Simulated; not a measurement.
A 120-atom cell of Ta on the Ga site in beta Ga2O3, charge +2, off equilibrium (a step of a relaxation). Method: PBE, PAW (plane waves to 420 eV). 2×2×2 shifted k-points, no spin polarisation. The relaxation began from host sites, with small random moves. Other starts of this defect can end lower.

```
120
Lattice="12.455 0.000 0.002 0.000 9.250 0.000 -2.785 0.000 11.420" Properties=species:S:1:pos:R:3 pbc="T T T"
Ga    -0.011    -0.004     4.590
Ta     1.525     1.545     1.750
Ga     3.340    -0.043     3.958
Ga     4.902     1.541     1.141
Ga     6.251     1.540     4.530
Ga     7.777    -0.008     1.803
Ga     9.527     1.541     3.932
Ga    10.993    -0.034     1.154
O     -0.971     1.541     4.238
O      1.830     0.038     0.583
O      1.348     0.060     3.211
O      3.436     1.540     2.403
O      2.982     1.536     5.040
O      5.830    -0.010     1.491
O      5.250    -0.005     4.229
O      8.083     1.543     0.641
O      7.618     1.541     3.232
O      9.696     0.004     2.498
O      9.190    -0.003     5.093
O     12.045     1.542     1.460
Ga    -1.412    -0.014    10.130
Ga     0.162     1.542     7.498
Ga     1.920    -0.005     9.640
Ga     3.421     1.541     6.872
Ga     4.864     1.542    10.255
Ga     6.366    -0.005     7.490
Ga     8.113     1.542     9.598
Ga     9.669     0.002     6.885
O     -2.391     1.546     9.988
O      0.537    -0.001     6.346
O      0.001     0.007     8.926
O      2.079     1.543     8.204
O      1.546     1.542    10.802
O      4.412    -0.004     7.152
O      3.858    -0.001     9.970
O      6.712     1.540     6.325
O      6.199     1.542     8.914
O      8.296     0.003     8.194
O      7.785     0.008    10.784
O     10.671     1.543     7.202
Ga    -0.016     3.088     4.587
Ga     1.515     4.702     1.815
Ga     3.335     3.121     3.970
Ga     4.828     4.627     1.185
Ga     6.252     4.629     4.531
Ga     7.773     3.092     1.806
Ga     9.530     4.634     3.932
Ga    10.991     3.116     1.151
O     -0.966     4.628     4.232
O      1.833     3.050     0.583
O      1.350     3.019     3.214
O      3.415     4.591     2.483
O      2.928     4.631     5.091
O      5.828     3.091     1.494
O      5.247     3.086     4.231
O      8.122     4.626     0.637
O      7.619     4.627     3.232
O      9.698     3.077     2.498
O      9.194     3.085     5.092
O     12.062     4.618     1.451
Ga    -1.408     3.105    10.130
Ga     0.159     4.629     7.516
Ga     1.922     3.088     9.640
Ga     3.411     4.627     6.902
Ga     4.861     4.628    10.263
Ga     6.368     3.086     7.487
Ga     8.110     4.630     9.616
Ga     9.665     3.083     6.886
O     -2.400     4.637     9.965
O      0.531     3.083     6.344
O      0.002     3.081     8.921
O      2.068     4.624     8.227
O      1.542     4.617    10.819
O      4.414     3.085     7.154
O      3.859     3.084     9.970
O      6.713     4.630     6.326
O      6.201     4.628     8.918
O      8.292     3.085     8.193
O      7.782     3.076    10.782
O     10.674     4.620     7.190
Ga     0.007     6.168     4.574
Ga     1.512     7.639     1.817
Ga     3.303     6.164     3.937
Ga     4.829     7.703     1.185
Ga     6.252     7.700     4.530
Ga     7.777     6.166     1.799
Ga     9.533     7.701     3.931
Ga    11.027     6.162     1.162
O     -0.965     7.708     4.231
O      1.906     6.172     0.612
O      1.373     6.165     3.229
O      3.417     7.750     2.483
O      2.933     7.697     5.088
O      5.817     6.165     1.490
O      5.228     6.165     4.239
O      8.122     7.707     0.636
O      7.618     7.703     3.230
O      9.697     6.167     2.499
O      9.198     6.169     5.106
O     12.057     7.708     1.448
Ga    -1.380     6.169    10.235
Ga     0.162     7.704     7.512
Ga     1.903     6.167     9.656
Ga     3.408     7.705     6.900
Ga     4.861     7.706    10.261
Ga     6.361     6.166     7.500
Ga     8.109     7.704     9.616
Ga     9.679     6.169     6.900
O     -2.399     7.701     9.966
O      0.520     6.164     6.351
O     -0.012     6.169     8.942
O      2.067     7.711     8.229
O      1.538     7.717    10.820
O      4.412     6.168     7.166
O      3.851     6.167     9.974
O      6.710     7.703     6.327
O      6.202     7.711     8.919
O      8.292     6.168     8.193
O      7.775     6.169    10.789
O     10.677     7.715     7.192
```

Problem. Which atoms (counted from 1) feel the largest forces, and how much energy is released by the end of this relaxation?

Solution. 
```json
[
 {"atom": "O20", "Fx": "-0.48", "Fy": "-0.01", "Fz": "-0.05", "size (eV/Å)": "0.49"},
 {"atom": "Ta2", "Fx": "0.37", "Fy": "-0.05", "Fz": "0.09", "size (eV/Å)": "0.39"},
 {"atom": "O12", "Fx": "0.30", "Fy": "0.01", "Fz": "0.04", "size (eV/Å)": "0.30"},
 {"atom": "Ga67", "Fx": "-0.09", "Fy": "0.06", "Fz": "-0.27", "size (eV/Å)": "0.29"}
]
```
Relaxation lowers the energy by 0.062 eV.
